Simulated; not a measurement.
Cell and atoms of amorphous Si₈₀O₄₀: The frame is taken from the quench, at a set temperature of 300 K (mean kinetic temperature of the stretch 344 K), run with the CHGNet potential and a short-range wall. O atoms were pushed apart under 1.9 Å during the dynamics, to hinder bonds among them. The volume is set by the preparation, not predicted. It is a model cell: composition and starting density were chosen by hand, and all elements were melted together. Formal charges leave 240 electrons over. Levels lie close to the Fermi energy in this frame, and no moments were tried. The stretch lasted under a few ps.

```
CELL_PARAMETERS angstrom
     12.93876     0.00000     0.00000
      0.00000    12.93876     0.00000
      0.00000     0.00000    12.93876
ATOMIC_POSITIONS crystal
  Si 0.43879 0.73585 0.11474
  Si 0.43315 0.77887 0.94325
  Si 0.46655 0.46937 0.62523
  Si 0.00456 0.75315 0.00721
  Si 0.70832 0.51826 0.60103
  Si 0.51037 0.77916 0.71757
  Si 0.74388 0.34744 0.40608
  Si 0.27315 0.46186 0.07221
  Si 0.12195 0.29196 0.91142
  Si 0.67968 0.76867 0.12322
  Si 0.19649 0.90088 0.73991
  Si 0.09795 0.04491 0.96286
  Si 0.68150 0.32391 0.93673
  Si 0.43389 0.49751 0.79988
  Si 0.24640 0.07828 0.31892
  Si 0.99839 0.93008 0.07122
  Si 0.23928 0.45391 0.34755
  Si 0.03459 0.61286 0.14981
  Si 0.68629 0.51238 0.36770
  Si 0.93955 0.04102 0.78722
  Si 0.31903 0.63398 0.36834
  Si 0.57007 0.45546 0.21605
  Si 0.11272 0.88590 0.57007
  Si 0.94944 0.07774 0.35918
  Si 0.85221 0.21449 0.07767
  Si 0.30278 0.64136 0.89075
  Si 0.36085 0.76216 0.62593
  Si 0.10838 0.69279 0.85655
  Si 0.43342 0.54746 0.12988
  Si 0.39765 0.94933 0.68639
  Si 0.19570 0.22646 0.76249
  Si 0.10883 0.24888 0.60482
  Si 0.51924 0.04350 0.12522
  Si 0.88716 0.34145 0.29210
  Si 0.76380 0.90402 0.64819
  Si 0.08484 0.91189 0.22025
  Si 0.40775 0.61198 0.52484
  Si 0.30137 0.12095 0.05934
  Si 0.86358 0.05333 0.61532
  Si 0.63525 0.11849 0.54279
  Si 0.17427 0.80810 0.06548
  Si 0.09465 0.58649 0.63960
  Si 0.05755 0.75732 0.67868
  Si 0.83115 0.03303 0.09164
  Si 0.77979 0.20802 0.60245
  Si 0.89042 0.79493 0.72395
  Si 0.56987 0.22753 0.25425
  Si 0.43138 0.31126 0.94785
  Si 0.79364 0.89741 0.30219
  Si 0.67317 0.19104 0.38746
  Si 0.65757 0.95491 0.43355
  Si 0.66514 0.93726 0.95572
  Si 0.49834 0.65481 0.84462
  Si 0.31146 0.25032 0.49419
  Si 0.90963 0.87908 0.87868
  Si 0.04957 0.19580 0.04559
  Si 0.81512 0.24430 0.77608
  Si 0.37065 0.32964 0.34159
  Si 0.26763 0.44613 0.88829
  Si 0.22417 0.54877 0.50953
  Si 0.42788 0.49448 0.31113
  Si 0.01351 0.03518 0.53604
  Si 0.62081 0.92424 0.75874
  Si 0.45206 0.92548 0.31469
  Si 0.10576 0.51400 0.80372
  Si 0.53008 0.06961 0.69075
  Si 0.77981 0.67459 0.78512
  Si 0.97939 0.38944 0.86714
  Si 0.21973 0.36085 0.20871
  Si 0.38324 0.19546 0.71181
  Si 0.25747 0.82827 0.90582
  Si 0.79731 0.56585 0.15385
  Si 0.11874 0.06016 0.78063
  Si 0.12218 0.69802 0.35525
  Si 0.81816 0.51786 0.97372
  Si 0.18742 0.18854 0.18081
  Si 0.22363 0.63331 0.05609
  Si 0.29394 0.89815 0.53627
  Si 0.28039 0.58526 0.68457
  Si 0.90807 0.32908 0.50541
  O  0.44318 0.23503 0.28529
  O  0.35517 0.00821 0.31366
  O  0.69066 0.57105 0.48481
  O  0.88209 0.15329 0.83138
  O  0.52637 0.95556 0.21373
  O  0.72181 0.44390 0.94586
  O  0.90680 0.62530 0.16803
  O  0.26567 0.14675 0.42534
  O  0.76025 0.01081 0.98687
  O  0.56125 0.30438 0.96491
  O  0.68723 0.82502 0.01342
  O  0.83694 0.60556 0.88233
  O  0.39291 0.05777 0.11080
  O  0.75314 0.26006 0.01979
  O  0.35788 0.20789 0.98216
  O  0.09235 0.13906 0.55712
  O  0.95706 0.29746 0.38719
  O  0.60632 0.33323 0.18705
  O  0.74671 0.80960 0.22590
  O  0.69911 0.88059 0.52968
  O  0.69837 0.27898 0.81642
  O  0.07758 0.80832 0.29602
  O  0.00469 0.32441 0.58764
  O  0.58631 0.14538 0.15237
  O  0.53009 0.94207 0.41286
  O  0.73437 0.59628 0.69049
  O  0.06625 0.61006 0.27548
  O  0.39649 0.23246 0.58450
  O  0.92900 0.44985 0.96768
  O  0.89623 0.34749 0.79309
  O  0.76185 0.56883 0.28209
  O  0.85408 0.26457 0.19433
  O  0.59647 0.46388 0.62318
  O  0.20814 0.30201 0.53794
  O  0.03288 0.00794 0.29478
  O  0.22350 0.03768 0.99538
  O  0.71595 0.64976 0.10552
  O  0.55640 0.76325 0.15359
  O  0.78623 0.99501 0.20501
  O  0.56061 0.98943 0.01306
```

Calculation: PBE, scalar-relativistic without spin-orbit coupling (plane waves to 420 eV, PAW). Sampling: the zone centre alone; Fermi-Dirac width 0.02 eV; no spin polarisation. One k-point is coarse where levels lie close to the Fermi energy, as here: forces can move by some tenths of an eV/Å on a denser mesh.

What static pressure (without the ions' kinetic part) does the frame have on this sampling and cutoff?

1.04 GPa

Predict the force on each atom.


```json
[
 {"atom": "Si1", "Fx": "-0.36", "Fy": "-0.35", "Fz": "1.40"},
 {"atom": "Si2", "Fx": "-1.11", "Fy": "1.26", "Fz": "-0.64"},
 {"atom": "Si3", "Fx": "0.47", "Fy": "-0.61", "Fz": "-0.46"},
 {"atom": "Si4", "Fx": "-0.32", "Fy": "0.29", "Fz": "-0.49"},
 {"atom": "Si5", "Fx": "-0.31", "Fy": "-1.87", "Fz": "-1.92"},
 {"atom": "Si6", "Fx": "0.16", "Fy": "0.81", "Fz": "0.41"},
 {"atom": "Si7", "Fx": "-0.36", "Fy": "1.21", "Fz": "0.68"},
 {"atom": "Si8", "Fx": "1.26", "Fy": "0.07", "Fz": "-0.02"},
 {"atom": "Si9", "Fx": "0.75", "Fy": "0.71", "Fz": "0.52"},
 {"atom": "Si10", "Fx": "-0.52", "Fy": "-0.63", "Fz": "1.91"},
 {"atom": "Si11", "Fx": "0.84", "Fy": "0.49", "Fz": "0.10"},
 {"atom": "Si12", "Fx": "0.20", "Fy": "-0.36", "Fz": "0.13"},
 {"atom": "Si13", "Fx": "0.11", "Fy": "-0.08", "Fz": "-0.09"},
 {"atom": "Si14", "Fx": "-1.62", "Fy": "-1.12", "Fz": "0.10"},
 {"atom": "Si15", "Fx": "1.33", "Fy": "-0.86", "Fz": "0.48"},
 {"atom": "Si16", "Fx": "-1.29", "Fy": "0.59", "Fz": "-1.44"},
 {"atom": "Si17", "Fx": "-0.18", "Fy": "1.82", "Fz": "1.75"},
 {"atom": "Si18", "Fx": "-0.70", "Fy": "0.69", "Fz": "0.11"},
 {"atom": "Si19", "Fx": "0.27", "Fy": "0.16", "Fz": "0.03"},
 {"atom": "Si20", "Fx": "-0.60", "Fy": "0.29", "Fz": "-0.42"},
 {"atom": "Si21", "Fx": "-0.81", "Fy": "1.32", "Fz": "-1.20"},
 {"atom": "Si22", "Fx": "0.83", "Fy": "-0.53", "Fz": "-0.42"},
 {"atom": "Si23", "Fx": "0.10", "Fy": "0.13", "Fz": "-0.38"},
 {"atom": "Si24", "Fx": "-0.43", "Fy": "-0.90", "Fz": "0.60"},
 {"atom": "Si25", "Fx": "1.81", "Fy": "-1.24", "Fz": "1.01"},
 {"atom": "Si26", "Fx": "-0.12", "Fy": "0.31", "Fz": "-0.57"},
 {"atom": "Si27", "Fx": "-0.38", "Fy": "-1.26", "Fz": "0.01"},
 {"atom": "Si28", "Fx": "0.14", "Fy": "0.29", "Fz": "0.41"},
 {"atom": "Si29", "Fx": "-0.29", "Fy": "-0.21", "Fz": "0.05"},
 {"atom": "Si30", "Fx": "-1.01", "Fy": "-0.09", "Fz": "-0.08"},
 {"atom": "Si31", "Fx": "-0.04", "Fy": "-0.67", "Fz": "-0.28"},
 {"atom": "Si32", "Fx": "1.01", "Fy": "2.56", "Fz": "0.46"},
 {"atom": "Si33", "Fx": "-0.34", "Fy": "-1.56", "Fz": "-1.84"},
 {"atom": "Si34", "Fx": "-1.21", "Fy": "0.99", "Fz": "-1.95"},
 {"atom": "Si35", "Fx": "-0.34", "Fy": "0.28", "Fz": "-2.19"},
 {"atom": "Si36", "Fx": "0.86", "Fy": "0.39", "Fz": "1.69"},
 {"atom": "Si37", "Fx": "0.19", "Fy": "-0.02", "Fz": "0.58"},
 {"atom": "Si38", "Fx": "-0.75", "Fy": "0.43", "Fz": "-1.23"},
 {"atom": "Si39", "Fx": "-0.73", "Fy": "-1.12", "Fz": "1.48"},
 {"atom": "Si40", "Fx": "-0.18", "Fy": "-0.25", "Fz": "0.00"},
 {"atom": "Si41", "Fx": "0.49", "Fy": "0.36", "Fz": "0.76"},
 {"atom": "Si42", "Fx": "0.51", "Fy": "-0.24", "Fz": "-1.01"},
 {"atom": "Si43", "Fx": "0.41", "Fy": "-0.10", "Fz": "0.14"},
 {"atom": "Si44", "Fx": "0.73", "Fy": "-0.48", "Fz": "0.65"},
 {"atom": "Si45", "Fx": "1.07", "Fy": "0.40", "Fz": "-0.43"},
 {"atom": "Si46", "Fx": "-0.39", "Fy": "-0.04", "Fz": "-0.41"},
 {"atom": "Si47", "Fx": "-0.76", "Fy": "0.05", "Fz": "-2.00"},
 {"atom": "Si48", "Fx": "-0.28", "Fy": "-0.04", "Fz": "-0.39"},
 {"atom": "Si49", "Fx": "-0.11", "Fy": "2.40", "Fz": "-0.61"},
 {"atom": "Si50", "Fx": "0.33", "Fy": "-0.43", "Fz": "0.47"},
 {"atom": "Si51", "Fx": "0.26", "Fy": "0.27", "Fz": "0.87"},
 {"atom": "Si52", "Fx": "-1.98", "Fy": "-0.35", "Fz": "-0.48"},
 {"atom": "Si53", "Fx": "1.63", "Fy": "-0.18", "Fz": "-0.20"},
 {"atom": "Si54", "Fx": "0.09", "Fy": "-0.75", "Fz": "-2.42"},
 {"atom": "Si55", "Fx": "0.21", "Fy": "0.45", "Fz": "0.30"},
 {"atom": "Si56", "Fx": "-0.59", "Fy": "0.50", "Fz": "0.45"},
 {"atom": "Si57", "Fx": "0.42", "Fy": "1.07", "Fz": "-1.17"},
 {"atom": "Si58", "Fx": "0.48", "Fy": "-1.22", "Fz": "-0.12"},
 {"atom": "Si59", "Fx": "-0.73", "Fy": "-0.70", "Fz": "-0.62"},
 {"atom": "Si60", "Fx": "-0.81", "Fy": "-0.32", "Fz": "-0.36"},
 {"atom": "Si61", "Fx": "-0.82", "Fy": "0.78", "Fz": "0.62"},
 {"atom": "Si62", "Fx": "1.16", "Fy": "0.05", "Fz": "-0.97"},
 {"atom": "Si63", "Fx": "0.15", "Fy": "-0.10", "Fz": "1.55"},
 {"atom": "Si64", "Fx": "-0.73", "Fy": "-0.62", "Fz": "-0.80"},
 {"atom": "Si65", "Fx": "0.14", "Fy": "-0.53", "Fz": "0.72"},
 {"atom": "Si66", "Fx": "-0.37", "Fy": "0.35", "Fz": "-0.21"},
 {"atom": "Si67", "Fx": "-0.62", "Fy": "-1.06", "Fz": "0.41"},
 {"atom": "Si68", "Fx": "3.41", "Fy": "1.95", "Fz": "1.49"},
 {"atom": "Si69", "Fx": "0.12", "Fy": "-0.99", "Fz": "-0.66"},
 {"atom": "Si70", "Fx": "0.44", "Fy": "0.67", "Fz": "0.44"},
 {"atom": "Si71", "Fx": "0.28", "Fy": "0.02", "Fz": "-0.81"},
 {"atom": "Si72", "Fx": "-0.06", "Fy": "0.83", "Fz": "0.65"},
 {"atom": "Si73", "Fx": "-0.22", "Fy": "-0.30", "Fz": "0.73"},
 {"atom": "Si74", "Fx": "-0.28", "Fy": "0.37", "Fz": "-0.52"},
 {"atom": "Si75", "Fx": "1.05", "Fy": "-0.84", "Fz": "0.59"},
 {"atom": "Si76", "Fx": "-0.80", "Fy": "0.17", "Fz": "-0.32"},
 {"atom": "Si77", "Fx": "-0.69", "Fy": "0.02", "Fz": "0.55"},
 {"atom": "Si78", "Fx": "-0.03", "Fy": "0.47", "Fz": "-0.20"},
 {"atom": "Si79", "Fx": "0.87", "Fy": "0.89", "Fz": "0.77"},
 {"atom": "Si80", "Fx": "-1.64", "Fy": "-1.06", "Fz": "0.15"},
 {"atom": "O81", "Fx": "0.84", "Fy": "0.23", "Fz": "-0.22"},
 {"atom": "O82", "Fx": "-0.60", "Fy": "0.60", "Fz": "-0.03"},
 {"atom": "O83", "Fx": "-0.06", "Fy": "0.46", "Fz": "-1.63"},
 {"atom": "O84", "Fx": "0.02", "Fy": "-0.58", "Fz": "0.85"},
 {"atom": "O85", "Fx": "0.15", "Fy": "0.27", "Fz": "0.55"},
 {"atom": "O86", "Fx": "-1.40", "Fy": "-0.74", "Fz": "-0.74"},
 {"atom": "O87", "Fx": "1.46", "Fy": "-0.42", "Fz": "-0.12"},
 {"atom": "O88", "Fx": "0.06", "Fy": "-0.05", "Fz": "0.25"},
 {"atom": "O89", "Fx": "0.56", "Fy": "0.65", "Fz": "0.20"},
 {"atom": "O90", "Fx": "-0.89", "Fy": "-0.19", "Fz": "-0.02"},
 {"atom": "O91", "Fx": "0.36", "Fy": "0.61", "Fz": "-0.70"},
 {"atom": "O92", "Fx": "-0.99", "Fy": "0.19", "Fz": "-0.19"},
 {"atom": "O93", "Fx": "1.51", "Fy": "-0.44", "Fz": "0.18"},
 {"atom": "O94", "Fx": "-0.40", "Fy": "0.52", "Fz": "-1.09"},
 {"atom": "O95", "Fx": "0.59", "Fy": "0.17", "Fz": "-0.04"},
 {"atom": "O96", "Fx": "-0.95", "Fy": "-2.24", "Fz": "-0.86"},
 {"atom": "O97", "Fx": "1.96", "Fy": "-0.91", "Fz": "1.14"},
 {"atom": "O98", "Fx": "-0.52", "Fy": "0.97", "Fz": "0.96"},
 {"atom": "O99", "Fx": "-1.09", "Fy": "-1.43", "Fz": "-1.33"},
 {"atom": "O100", "Fx": "0.58", "Fy": "-0.76", "Fz": "1.22"},
 {"atom": "O101", "Fx": "0.70", "Fy": "0.04", "Fz": "1.52"},
 {"atom": "O102", "Fx": "0.43", "Fy": "-0.35", "Fz": "0.15"},
 {"atom": "O103", "Fx": "0.63", "Fy": "0.10", "Fz": "0.12"},
 {"atom": "O104", "Fx": "-0.73", "Fy": "0.33", "Fz": "0.91"},
 {"atom": "O105", "Fx": "0.37", "Fy": "-0.25", "Fz": "0.58"},
 {"atom": "O106", "Fx": "0.81", "Fy": "1.45", "Fz": "1.88"},
 {"atom": "O107", "Fx": "0.70", "Fy": "0.29", "Fz": "0.15"},
 {"atom": "O108", "Fx": "-0.31", "Fy": "-0.83", "Fz": "0.76"},
 {"atom": "O109", "Fx": "-0.65", "Fy": "-0.03", "Fz": "0.38"},
 {"atom": "O110", "Fx": "-3.36", "Fy": "-1.71", "Fz": "-2.14"},
 {"atom": "O111", "Fx": "0.09", "Fy": "-0.35", "Fz": "-0.20"},
 {"atom": "O112", "Fx": "0.53", "Fy": "0.04", "Fz": "0.65"},
 {"atom": "O113", "Fx": "-0.19", "Fy": "-0.20", "Fz": "0.41"},
 {"atom": "O114", "Fx": "-1.55", "Fy": "0.33", "Fz": "0.76"},
 {"atom": "O115", "Fx": "0.47", "Fy": "-0.36", "Fz": "-0.93"},
 {"atom": "O116", "Fx": "1.55", "Fy": "0.70", "Fz": "0.67"},
 {"atom": "O117", "Fx": "-0.46", "Fy": "0.38", "Fz": "-0.52"},
 {"atom": "O118", "Fx": "0.73", "Fy": "-0.17", "Fz": "0.14"},
 {"atom": "O119", "Fx": "0.18", "Fy": "0.15", "Fz": "-0.14"},
 {"atom": "O120", "Fx": "0.14", "Fy": "0.44", "Fz": "0.64"}
]
```
(forces in eV/Å)
